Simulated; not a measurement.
Electronic density of states of amorphous germanium oxide (Ge18O36), density 4.08 g/cm³, on a 2×2×2 Γ-centred mesh with a Gaussian width of 0.1 eV; energies count from the Fermi level, whose place inside the gap is arbitrary. Cell and mesh are small, so fine structure isn't converged. These are PBE, scalar-relativistic without spin-orbit coupling (plane waves to 420 eV, PAW) values and carry that method's errors. Sampling: a 2×2×2 Γ-centred mesh; Fermi-Dirac width 0.02 eV; no spin polarisation. At PBE the levels at the filled edge of the gap are localised (band-tail or defect states), and the nearest spread-out levels lie 2.7 eV apart at the zone centre.

The cell was made by melting and quenching with the CHGNet potential and then relaxed with DFT. O atoms were pushed apart under 1.9 Å during the dynamics, to hinder bonds among them. The hot cell started wider than the set density and was brought back towards it in steps. It is the lowest in DFT energy of 2 quenches. It is a model cell: composition and starting density were chosen by hand, and all elements were melted together. No dispersion term was used. Its density started from a set value of 4.08 and ended at 4.08 g/cm³. The quench (nominally 84 K/ps over its main leg) was far faster than any real one, so the model tends to hold more defects than a real film. Values belong to this one cell and scatter from quench to quench. The volume was held where the preparation left it, at a PBE pressure of 1.7 GPa. Stress components on the final sampling reach 2.0 GPa.

(E - EF (eV), states/(eV atom)): (-12.00, 0.00); (-11.90, 0.00); (-11.80, 0.00); (-11.70, 0.00); (-11.60, 0.00); (-11.50, 0.00); (-11.40, 0.00); (-11.30, 0.00); (-11.20, 0.00); (-11.10, 0.00); (-11.00, 0.00); (-10.90, 0.00); (-10.80, 0.00); (-10.70, 0.00); (-10.60, 0.00); (-10.50, 0.00); (-10.40, 0.00); (-10.30, 0.00); (-10.20, 0.02); (-10.10, 0.14); (-10.00, 0.29); (-9.90, 0.24); (-9.80, 0.19); (-9.70, 0.24); (-9.60, 0.24); (-9.50, 0.25); (-9.40, 0.27); (-9.30, 0.29); (-9.20, 0.23); (-9.10, 0.18); (-9.00, 0.17); (-8.90, 0.14); (-8.80, 0.16); (-8.70, 0.18); (-8.60, 0.17); (-8.50, 0.17); (-8.40, 0.18); (-8.30, 0.14); (-8.20, 0.11); (-8.10, 0.12); (-8.00, 0.15); (-7.90, 0.18); (-7.80, 0.21); (-7.70, 0.18); (-7.60, 0.11); (-7.50, 0.14); (-7.40, 0.17); (-7.30, 0.16); (-7.20, 0.18); (-7.10, 0.17); (-7.00, 0.14); (-6.90, 0.13); (-6.80, 0.23); (-6.70, 0.29); (-6.60, 0.23); (-6.50, 0.26); (-6.40, 0.30); (-6.30, 0.25); (-6.20, 0.22); (-6.10, 0.35); (-6.00, 0.47); (-5.90, 0.54); (-5.80, 0.48); (-5.70, 0.46); (-5.60, 0.59); (-5.50, 0.58); (-5.40, 0.55); (-5.30, 0.56); (-5.20, 0.56); (-5.10, 0.53); (-5.00, 0.52); (-4.90, 0.45); (-4.80, 0.43); (-4.70, 0.42); (-4.60, 0.37); (-4.50, 0.30); (-4.40, 0.31); (-4.30, 0.31); (-4.20, 0.25); (-4.10, 0.31); (-4.00, 0.44); (-3.90, 0.57); (-3.80, 0.70); (-3.70, 0.63); (-3.60, 0.54); (-3.50, 0.56); (-3.40, 0.63); (-3.30, 0.67); (-3.20, 0.70); (-3.10, 0.71); (-3.00, 0.79); (-2.90, 0.87); (-2.80, 0.94); (-2.70, 1.04); (-2.60, 1.07); (-2.50, 1.07); (-2.40, 1.11); (-2.30, 1.10); (-2.20, 1.07); (-2.10, 1.05); (-2.00, 1.04); (-1.90, 1.05); (-1.80, 1.02); (-1.70, 1.07); (-1.60, 0.96); (-1.50, 0.58); (-1.40, 0.32); (-1.30, 0.26); (-1.20, 0.23); (-1.10, 0.10); (-1.00, 0.01); (-0.90, 0.00); (-0.80, 0.00); (-0.70, 0.00); (-0.60, 0.00); (-0.50, 0.00); (-0.40, 0.00); (-0.30, 0.00); (-0.20, 0.00); (-0.10, 0.00); (0.00, 0.00); (0.10, 0.00); (0.20, 0.00); (0.30, 0.00); (0.40, 0.00); (0.50, 0.00); (0.60, 0.00); (0.70, 0.00); (0.80, 0.00); (0.90, 0.00); (1.00, 0.00); (1.10, 0.02); (1.20, 0.02); (1.30, 0.00); (1.40, 0.00); (1.50, 0.00); (1.60, 0.00); (1.70, 0.01); (1.80, 0.05); (1.90, 0.08); (2.00, 0.06); (2.10, 0.06); (2.20, 0.05); (2.30, 0.07); (2.40, 0.08); (2.50, 0.10); (2.60, 0.11); (2.70, 0.10); (2.80, 0.11); (2.90, 0.13); (3.00, 0.09); (3.10, 0.12); (3.20, 0.14); (3.30, 0.15); (3.40, 0.18); (3.50, 0.20); (3.60, 0.18); (3.70, 0.17); (3.80, 0.21); (3.90, 0.22); (4.00, 0.21); (4.10, 0.26); (4.20, 0.27); (4.30, 0.25); (4.40, 0.25); (4.50, 0.21); (4.60, 0.17); (4.70, 0.17); (4.80, 0.23); (4.90, 0.26); (5.00, 0.31); (5.10, 0.26); (5.20, 0.21); (5.30, 0.16); (5.40, 0.09); (5.50, 0.17); (5.60, 0.23); (5.70, 0.17); (5.80, 0.15); (5.90, 0.17); (6.00, 0.20); (6.10, 0.32); (6.20, 0.30); (6.30, 0.26); (6.40, 0.27); (6.50, 0.28); (6.60, 0.33); (6.70, 0.44); (6.80, 0.44); (6.90, 0.42); (7.00, 0.40); (7.10, 0.37); (7.20, 0.38); (7.30, 0.49); (7.40, 0.55); (7.50, 0.48)

The level gap on this mesh is 2.33 eV; the broadening fills part of it in the curve.
